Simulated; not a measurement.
Start of a relaxation of (AlN)7/(GaN)7 wurtzite (11-20) superlattice on GaN:

```
CELL_PARAMETERS angstrom
      5.57390     0.00000     0.00000
      0.00000     5.24372     0.00000
      0.00000     0.00000    21.93397
ATOMIC_POSITIONS crystal
  Al 0.00000 0.00000 0.00000
  N  0.00000 0.37600 0.00000
  Al 0.66667 0.50000 0.00000
  N  0.66667 0.87600 0.00000
  Al 0.50000 0.00000 0.06950
  N  0.50000 0.37600 0.06950
  Al 0.16667 0.50000 0.06950
  N  0.16667 0.87600 0.06950
  Al 0.00000 0.00000 0.13900
  N  0.00000 0.37600 0.13900
  Al 0.66667 0.50000 0.13900
  N  0.66667 0.87600 0.13900
  Al 0.50000 0.00000 0.20849
  N  0.50000 0.37600 0.20849
  Al 0.16667 0.50000 0.20849
  N  0.16667 0.87600 0.20849
  Al 0.00000 0.00000 0.27799
  N  0.00000 0.37600 0.27799
  Al 0.66667 0.50000 0.27799
  N  0.66667 0.87600 0.27799
  Al 0.50000 0.00000 0.34749
  N  0.50000 0.37600 0.34749
  Al 0.16667 0.50000 0.34749
  N  0.16667 0.87600 0.34749
  Al 0.00000 0.00000 0.41699
  N  0.00000 0.37600 0.41699
  Al 0.66667 0.50000 0.41699
  N  0.66667 0.87600 0.41699
  Ga 0.50000 0.00000 0.48841
  N  0.50000 0.37600 0.48841
  Ga 0.16667 0.50000 0.48841
  N  0.16667 0.87600 0.48841
  Ga 0.00000 0.00000 0.56177
  N  0.00000 0.37600 0.56177
  Ga 0.66667 0.50000 0.56177
  N  0.66667 0.87600 0.56177
  Ga 0.50000 0.00000 0.63513
  N  0.50000 0.37600 0.63513
  Ga 0.16667 0.50000 0.63513
  N  0.16667 0.87600 0.63513
  Ga 0.00000 0.00000 0.70849
  N  0.00000 0.37600 0.70849
  Ga 0.66667 0.50000 0.70849
  N  0.66667 0.87600 0.70849
  Ga 0.50000 0.00000 0.78185
  N  0.50000 0.37600 0.78185
  Ga 0.16667 0.50000 0.78185
  N  0.16667 0.87600 0.78185
  Ga 0.00000 0.00000 0.85521
  N  0.00000 0.37600 0.85521
  Ga 0.66667 0.50000 0.85521
  N  0.66667 0.87600 0.85521
  Ga 0.50000 0.00000 0.92857
  N  0.50000 0.37600 0.92857
  Ga 0.16667 0.50000 0.92857
  N  0.16667 0.87600 0.92857
```

Method: PBE (plane waves to 420 eV, PAW). Spin–orbit coupling is left out. Its k-point mesh 4×5×1, Fermi–Dirac width 0.01 eV.

Held fixed: cell quantities a, b, angles; free forces relaxed under 0.02 eV/Å.

What does it relax into, and how much energy is released?

The energy falls by 0.242 eV, and the end has space group Pmc2_1, which the start had and the run cannot lower.

```
CELL_PARAMETERS angstrom
      5.57390     0.00000     0.00000
      0.00000     5.24372     0.00000
      0.00000     0.00000    22.02449
ATOMIC_POSITIONS crystal
  Al 0.99821 0.99867 0.99924
  N  0.99269 0.37022 0.00012
  Al 0.66845 0.49867 0.99924
  N  0.67397 0.87022 0.00012
  Al 0.49894 0.99642 0.06887
  N  0.49571 0.37191 0.06859
  Al 0.16772 0.49642 0.06887
  N  0.17095 0.87191 0.06859
  Al 0.99926 0.99569 0.13859
  N  0.99621 0.37192 0.13866
  Al 0.66740 0.49569 0.13859
  N  0.67046 0.87192 0.13866
  Al 0.49925 0.99561 0.20849
  N  0.49622 0.37187 0.20849
  Al 0.16742 0.49561 0.20849
  N  0.17045 0.87187 0.20849
  Al 0.99926 0.99569 0.27839
  N  0.99621 0.37192 0.27833
  Al 0.66740 0.49569 0.27839
  N  0.67046 0.87192 0.27833
  Al 0.49894 0.99642 0.34811
  N  0.49571 0.37191 0.34839
  Al 0.16772 0.49642 0.34811
  N  0.17095 0.87191 0.34839
  Al 0.99821 0.99867 0.41775
  N  0.99269 0.37022 0.41686
  Al 0.66845 0.49867 0.41775
  N  0.67397 0.87022 0.41686
  Ga 0.50049 0.00162 0.48914
  N  0.50311 0.38188 0.48831
  Ga 0.16618 0.50162 0.48914
  N  0.16356 0.88188 0.48831
  Ga 0.00021 0.00308 0.56224
  N  0.00065 0.38040 0.56250
  Ga 0.66646 0.50308 0.56224
  N  0.66602 0.88040 0.56250
  Ga 0.49980 0.00378 0.63547
  N  0.50026 0.38049 0.63541
  Ga 0.16687 0.50378 0.63547
  N  0.16641 0.88049 0.63541
  Ga 0.99978 0.00385 0.70849
  N  0.00019 0.38052 0.70849
  Ga 0.66689 0.50385 0.70849
  N  0.66648 0.88052 0.70849
  Ga 0.49980 0.00378 0.78151
  N  0.50026 0.38049 0.78158
  Ga 0.16687 0.50378 0.78151
  N  0.16641 0.88049 0.78158
  Ga 0.00021 0.00308 0.85475
  N  0.00065 0.38040 0.85448
  Ga 0.66646 0.50308 0.85475
  N  0.66602 0.88040 0.85448
  Ga 0.50049 0.00162 0.92784
  N  0.50311 0.38188 0.92867
  Ga 0.16618 0.50162 0.92784
  N  0.16356 0.88188 0.92867
```
